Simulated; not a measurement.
Starting structure for CH3 on the 1x1 (111) surface of fcc Ag, one in a 2x2 cell, started at the site 'bridge Ag-Ag (span 2.9 Å)'.

```yaml
crystal:
  lattice:
    - [5.86677, 0.00000, 0.00000]
    - [-2.93338, 5.08077, 0.00000]
    - [0.00000, 0.00000, 26.50000]
  atoms:
    - { symbol: Ag, position: [0.16667, 0.33333, 0.36572] }
    - { symbol: Ag, position: [0.16667, 0.83333, 0.36572] }
    - { symbol: Ag, position: [0.66667, 0.33333, 0.36572] }
    - { symbol: Ag, position: [0.66667, 0.83333, 0.36572] }
    - { symbol: Ag, position: [0.33333, 0.16667, 0.45551] }
    - { symbol: Ag, position: [0.33333, 0.66667, 0.45551] }
    - { symbol: Ag, position: [0.83333, 0.16667, 0.45551] }
    - { symbol: Ag, position: [0.83333, 0.66667, 0.45551] }
    - { symbol: Ag, position: [0.00000, 0.00000, 0.54449] }
    - { symbol: Ag, position: [0.00000, 0.50000, 0.54449] }
    - { symbol: Ag, position: [0.50000, 0.00000, 0.54449] }
    - { symbol: Ag, position: [0.50000, 0.50000, 0.54449] }
    - { symbol: Ag, position: [0.16667, 0.33333, 0.63428] }
    - { symbol: Ag, position: [0.16667, 0.83333, 0.63428] }
    - { symbol: Ag, position: [0.66667, 0.33333, 0.63428] }
    - { symbol: Ag, position: [0.66667, 0.83333, 0.63428] }
    - { symbol: C, position: [0.16667, 0.08333, 0.69843] }
    - { symbol: H, position: [0.34223, 0.08333, 0.71239] }
    - { symbol: H, position: [0.16667, 0.25890, 0.71239] }
    - { symbol: H, position: [0.99110, 0.90777, 0.71239] }
```

The numbers are results of PBE (plane waves to 420 eV, PAW), not measurements.

Model: 20-atom slab, 7.1 Å thick at the start under the adsorbate (thin: gaps and levels are the slab's own), 6x6x1 mesh, Fermi-Dirac 0.1 eV, dipole correction, 8 atoms held, the rest relaxed; no symmetry held; spin-polarised, no spin-orbit, no U, no dispersion correction. Held atoms (counted from 1): 1, 2, 3, 4, 5, 6, 7, 8.

Question: Which atoms move most when this structure relaxes, how far, and what energy is gained?

Answer: the energy falls by 0.44 eV. The run ends with a moment of 0.0 μB a cell. At the end it is bonded to Ag. In PBE it is, or lies within 0.03 eV of, the lowest of the starts that converged. Moves over a fifth of the largest (Å, atoms counted from 1):

| atom | Δx | Δy | Δz |
|---|---|---|---|
| C17 | 0.72 | -1.26 | 0.69 |
| H18 | 0.73 | -1.27 | 0.66 |
| H20 | 0.71 | -1.27 | 0.66 |
| H19 | 0.71 | -1.25 | 0.65 |

Path of the relaxation:

| step | E − E_final (eV) | largest force component (eV/Å) |
|---|---|---|
| 1 | 0.437 | 0.732 |
| 3 | 0.121 | 0.285 |
| 5 | 0.104 | 0.113 |
| 7 | 0.079 | 0.191 |
| 9 | 0.042 | 0.281 |
| 11 | 0.017 | 0.209 |
| 13 | 0.007 | 0.210 |
| 15 | 0.000 | 0.014 |
